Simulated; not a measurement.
Consider this model of amorphous carbon (C₈₀).

```
C
1.0
    9.07066     0.00000     0.00000
    0.00000     9.07066     0.00000
    0.00000     0.00000     9.07066
C
80
Direct
  0.07834   0.57244   0.08260
  0.62011   0.52393   0.87997
  0.56962   0.07465   0.68761
  0.31751   0.73409   0.03351
  0.92718   0.69034   0.90708
  0.10120   0.27341   0.56568
  0.89514   0.96346   0.75479
  0.09476   0.69091   0.19917
  0.00152   0.14113   0.54594
  0.32561   0.46883   0.67167
  0.50760   0.83058   0.61503
  0.82618   0.39759   0.21137
  0.91451   0.39179   0.33720
  0.99452   0.80878   0.14326
  0.14283   0.27911   0.71304
  0.69993   0.47004   0.74881
  0.93215   0.57096   0.01442
  0.49505   0.93563   0.73545
  0.65063   0.20461   0.31170
  0.63363   0.05255   0.54636
  0.82872   0.40371   0.47838
  0.25492   0.73399   0.19870
  0.64793   0.95987   0.23321
  0.36160   0.25654   0.18178
  0.27068   0.49174   0.52809
  0.14214   0.91386   0.92515
  0.92742   0.91292   0.40008
  0.21343   0.23523   0.14481
  0.58848   0.90609   0.50029
  0.94486   0.65529   0.46411
  0.96119   0.09442   0.69267
  0.41950   0.58803   0.71534
  0.78173   0.95268   0.16889
  0.58413   0.86893   0.35132
  0.65148   0.33626   0.68027
  0.98986   0.83468   0.97405
  0.94404   0.14463   0.08843
  0.82427   0.47966   0.07029
  0.13518   0.31561   0.04179
  0.35001   0.61841   0.47079
  0.28463   0.85215   0.93345
  0.43523   0.68664   0.59859
  0.87689   0.95109   0.91197
  0.36067   0.67912   0.32927
  0.39002   0.94795   0.85171
  0.72489   0.30608   0.54293
  0.56209   0.09207   0.23741
  0.45027   0.80354   0.30247
  0.48656   0.58732   0.86260
  0.01002   0.11797   0.24723
  0.28759   0.33780   0.74937
  0.06181   0.45218   0.36077
  0.16608   0.06065   0.86334
  0.05733   0.17494   0.80901
  0.54174   0.22101   0.73728
  0.43559   0.37324   0.11576
  0.16002   0.10809   0.21810
  0.68515   0.32869   0.22517
  0.38988   0.22692   0.79535
  0.18225   0.46609   0.05578
  0.39645   0.61398   0.99506
  0.81142   0.56271   0.68954
  0.92110   0.80525   0.51748
  0.15372   0.39744   0.46991
  0.87477   0.69188   0.76338
  0.84211   0.03949   0.04202
  0.96678   0.06175   0.40456
  0.29013   0.02258   0.25158
  0.34299   0.48382   0.06553
  0.02195   0.22900   0.97621
  0.59087   0.38803   0.11439
  0.67464   0.47550   0.02007
  0.89954   0.87104   0.23947
  0.32018   0.09021   0.84447
  0.86550   0.53835   0.54661
  0.32240   0.87595   0.24790
  0.68133   0.17664   0.46137
  0.89916   0.82368   0.67243
  0.03740   0.61446   0.34515
  0.41358   0.11929   0.23339
```

Calculation: PBE-D3(BJ), scalar-relativistic without spin-orbit coupling (plane waves to 420 eV, PAW). Neutral PBE cell, which sets pressure and energy at a geometry relaxed on one k-point: sampling: a 2×2×2 Γ-centred mesh; Fermi-Dirac width 0.05 eV; no spin polarisation.

It comes from a melt-quench run on a machine-learned potential (CHGNet), relaxed afterwards by DFT. The hot cell started wider than the set density and was brought back towards it in steps. It is the lowest in DFT energy of 2 quenches. It is a model cell: composition and starting density were chosen by hand, and all elements were melted together. The geometry includes D3(BJ) dispersion. Its density started from a set value of 2.96 and ended at 2.14 g/cm³. The simulated quench (nominally 250 K/ps over its main leg) is rapid and tends to freeze in more defects than a deposited or slowly cooled glass has. One small periodic cell is one sample of the glass; other quenches scatter about these values. The volume was free in the relaxation, at fixed shape.

Question: Give the pressure, the energy against reference phases and the spacing of the highest filled and lowest empty levels.

Answer: 
| Item | Value |
|---|---|
| Pressure on a 2×2×2 Γ-centred mesh | 0.07 GPa |
| Largest force and stress component on that mesh (the relaxation ran on one k-point at (1/4, 1/4, 1/4)) | 0.35 eV/Å and 7.2 GPa |
| Energy relative to graphite (lowest mix at this level among the phases computed, not always the ambient ones) | 0.608 eV/atom |
| Gap on a 2×2×2 Γ-centred mesh (PBE) | within the smearing (under twice its width) |

Question: At PBE and the zone centre, how localised are the states just below and above the Fermi level (participation number: the atoms over which a state spreads)?

Answer: The highest filled state is spread over 20.6 atoms' worth, largest on C43, with weights by element (charge in smoothed Voronoi cells) C 1.00. The lowest empty state is spread over 39.6 atoms' worth, largest on C13, with weights by element (charge in smoothed Voronoi cells) C 1.00.

The levels at the Fermi energy are partly filled. A closed spacing in one fast-quenched cell at PBE doesn't show the material to be a metal.

Bonds are counted up to C-C 1.76 Å.
